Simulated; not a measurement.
**PBE against r2SCAN: BaS3, isotropic strain −4.51 %**

Start from BaS3 (space group P-42_1m, No. 113; a = 6.9574 Å, c = 4.2142 Å).

(Cell as relaxed with PBE.)

Levels (PAW): PBE (420 eV, without spin-orbit coupling); r2SCAN (500 eV, scalar-relativistic without spin-orbit coupling).

Each level relaxes its own structure.

| base | PBE | r2SCAN |
|---|---|---|
| volume per atom | 25.50 Å³ | 25.19 Å³ |
| lattice parameter a | 6.957 Å | 6.924 Å |
| band gap | 1.41 eV | 1.77 eV |

One thing is altered: an isotropic linear strain of −4.51 %, atoms relaxed at fixed cell.

```csv
quantity,PBE,r2SCAN
largest internal atomic displacement,0.063 Å,[?]
shift of the gap caused by the change,+0.02 eV,[?]
energy relative to the base (free energy F),+58 meV/atom,[?]
```

Given the PBE results, estimate those of r2SCAN.


- largest internal atomic displacement, r2SCAN: 0.054 Å
- shift of the gap caused by the change, r2SCAN: 0.00 eV
- energy relative to the base (free energy F), r2SCAN: +66 meV/atom

PBE's largest internal atomic displacement lies 0.009 Å above r2SCAN's; PBE's shift of the gap caused by the change lies 0.02 eV above r2SCAN's; PBE's energy relative to the base lies 8.0 meV/atom below r2SCAN's. Neither level is exact; r2SCAN is the comparison here, not a measurement.

Stability against distortions was not tested.
